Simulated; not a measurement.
Band offset of SrTiO3/BaTiO3 (001) on BaTiO3 by the potential line-up, from a (001) superlattice of 4 unit cells of SrTiO3 and 4 of BaTiO3 (both in the cubic perovskite type), in-plane lattice that of BaTiO3 strained by -3 %; the cell holds Sr4O24Ti8Ba4 (BaTiO3 held in this type, which need not be the stable form; untilted and non-polar, as the cell's symmetry holds it, where a distortion can lie lower). Offsets are the edge of BaTiO3 less that of SrTiO3.

Methods: PBE (plane waves to 420 eV, PAW); r2SCAN (plane waves to 500 eV, PAW); HSE06 (plane waves to 420 eV, PAW). Geometries and values that name no level are of the first. No spin–orbit coupling; the runs are not spin-polarised; PBE gaps are too small against experiment. Its k-point mesh 6×6×1, Fermi–Dirac width 0.01 eV. HSE06 ran on meshes of its own (5×5×5); its edges and gaps are taken over the mesh and over extra points off it, mostly where PBE has its edges.

```json
[
 {"quantity (eV)": "valence edge over the bulk's mean potential (HSE06)", "SrTiO3": "4.976", "BaTiO3": "3.933"},
 {"quantity (eV)": "conduction edge over the same (HSE06)", "SrTiO3": "8.258", "BaTiO3": "7.101"}
]
```

In the superlattice the mean electrostatic potential energy in BaTiO3 lies +1.031 eV against that in SrTiO3 (PBE).

Q: Work out the offsets.

A: Valence: 3.933 − (4.976) + (+1.031) = -0.01 eV. Conduction: 7.101 − (8.258) + (+1.031) = -0.13 eV.
